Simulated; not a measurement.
Start from Mg2Ge in the anti-fluorite structure (space group Fm-3m, No. 225; a = 6.421 Å). Axes: x, y, z lie along the cube axes.

Structures relaxed with Kohn–Sham DFT with the PBE functional, run with PAW and 420 eV plane waves, no SOC.

Base:

Simulated powder pattern, Cu Kα1, λ = 1.54056 Å (kinematic, ideal powder, no thermal factors, no anomalous dispersion; the 8 strongest lines at most, above 2 %, up to 2θ = 90°):

```
2θ (°)  I/Imax (%)    hkl
------  ----------  -----
23.98           89  (111)
39.67          100  (220)
46.89           44  (311)
57.35           17  (400)
63.05           18  (331)
71.98           32  (422)
77.12           13  (333)
85.47          9.9  (440)
```

Now apply this change: biaxial strain −1.00 %, plane normal [001], relaxed out of plane (Cartesian); in-plane vectors clamped, the third vector and the atoms free.

After the change:

Simulated powder pattern, Cu Kα1, λ = 1.54056 Å (kinematic, ideal powder, no thermal factors, no anomalous dispersion; the 8 strongest lines at most, above 2 %, up to 2θ = 90°):

| 2θ (°) | d (Å) | I/Imax (%) | hkl |
|---|---|---|---|
| 24.12 | 3.687 | 100 | (111) |
| 39.79 | 2.263 | 75 | (202) |
| 40.09 | 2.248 | 37 | (220) |
| 46.82 | 1.939 | 17 | (113) |
| 47.33 | 1.919 | 32 | (311) |
| 63.29 | 1.468 | 13 | (313) |
| 72.04 | 1.310 | 12 | (224) |
| 72.63 | 1.301 | 24 | (422) |

The indices refer to the base's conventional cell; one index is shown for lines that coincide. The space group is now I4/mmm (No. 139).

Whether these cells are dynamically stable was not tested.
